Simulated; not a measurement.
zinc blende CdSe, (110) cell, strained to CdS (CdSe held in this type, which need not be the stable form; held in plane at the lattice of CdS): strain -4.36 and -4.37 % in plane, +4.48 % along the normal after relaxing.

```
CELL_PARAMETERS angstrom
      4.19022     0.00000     0.00000
      0.00000     5.92528     0.00000
      0.00000     0.00000     4.57762
ATOMIC_POSITIONS crystal
  Cd 0.00000 0.98987 0.00000
  Se 0.50000 0.26013 0.00000
  Cd 0.50000 0.48987 0.50000
  Se 0.00000 0.76013 0.50000
```

Values marked by level come from PBE (plane waves to 420 eV, PAW); r2SCAN (plane waves to 500 eV, PAW); PBE with spin-orbit coupling (plane waves to 420 eV, PAW); HSE06 (plane waves to 420 eV, PAW); HSE06 with spin-orbit coupling (plane waves to 420 eV, PAW). Geometries and values that name no level are of the first. Values not marked SOC have no spin–orbit coupling; PBE gaps are too small against experiment. Its k-point mesh 7×5×7, Fermi–Dirac width 0.01 eV. HSE06 ran on meshes of its own (5×4×5, 4×3×4); its edges and gaps are taken over the mesh and over extra points off it, mostly where PBE has its edges.

All levels ran on one geometry.

```
level       mesh  gap (eV)  valence edge over the mean potential (eV)  conduction edge (eV)
---------  -----  --------  -----------------------------------------  --------------------
PBE        7×5×7      0.40                                       0.82                  1.23
r2SCAN     7×5×7      0.86                                       0.53                  1.39
HSE06      5×4×5       [?]                                        [?]                   [?]
PBE+SOC    7×5×7      0.32                                       0.91                  1.23
HSE06+SOC  4×3×4       [?]                                        [?]                   [?]
```

Task: What belongs in the gaps?

Result: 
- HSE06, gap (eV): 1.30
- HSE06, valence edge over the mean potential (eV): 0.25
- HSE06, conduction edge (eV): 1.55
- HSE06+SOC, gap (eV): 1.21
- HSE06+SOC, valence edge over the mean potential (eV): 0.35
- HSE06+SOC, conduction edge (eV): 1.56
